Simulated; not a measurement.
GaSe under load (space group R3m): band-edge transport data

Input:

```xyz
4
Lattice="1.8111 1.0457 7.3468 -1.8111 1.0457 7.3468 0.0000 -2.0913 7.3468" Properties=species:S:1:pos:R:3 pbc="T T T"
Ga     0.0000     0.0000    20.8525
Ga     0.0000     0.0000     1.1766
Se     0.0000     0.0000     4.9751
Se     0.0000     0.0000     9.7154
```

Computed with PBEsol+D3BJ with spin-orbit coupling, rigid bands (plane waves, PAW). Condition of this run: hydrostatic pressure 5 GPa (the target of the relaxation). Cell: cell and atoms relaxed with PBEsol+d3bj, then loaded as said.

```
Quantity                                                                                                                                                           Result
---------------------------------------------------------------------------------------------------------------------------------------  --------------------------------
band gap                                                                                                                                                          0.44 eV
electron conductivity mass (300 K, dilute)                                                                                                0.29 (x), 0.29 (y), 0.20 (z) mₑ
hole conductivity mass (300 K, dilute)                                                                                                   1.29 (x), 1.29 (y), 0.104 (z) mₑ
effective density of states N_c (300 K)                                                                                                                       1.4e19 cm⁻³
effective density of states N_v (300 K)                                                                                                                       1.3e19 cm⁻³
density-of-states mass, electrons                                                                                                                                 0.69 mₑ
density-of-states mass, holes                                                                                                                                     0.64 mₑ
Seebeck coefficient, n-type 1e19 cm⁻³, 300 K                                                                                                                    -276 μV/K
best n-type power factor at 300 K for τ = 10 fs (best axis; densities from 1e16 to 1e21 cm⁻³ tried, whether or not they can be reached)        20 μW/(cm·K²) at 1e20 cm⁻³
Seebeck coefficient, p-type 1e19 cm⁻³, 300 K                                                                                                                     237 μV/K
best p-type power factor at 300 K for τ = 10 fs (best axis; densities from 1e16 to 1e21 cm⁻³ tried, whether or not they can be reached)      12.5 μW/(cm·K²) at 3e19 cm⁻³
```

Rigid bands; masses and Seebeck coefficients take one relaxation time τ for all states and one kind of carrier; polarons and phonon drag are left out. Geometry: cell and atoms relaxed with PBEsol+D3(BJ).

PBEsol with a dispersion correction tends to overbind, so the cell can be several per cent short, in bad cases over ten, which usually narrows a gap: GaSe under load (space group R3m).
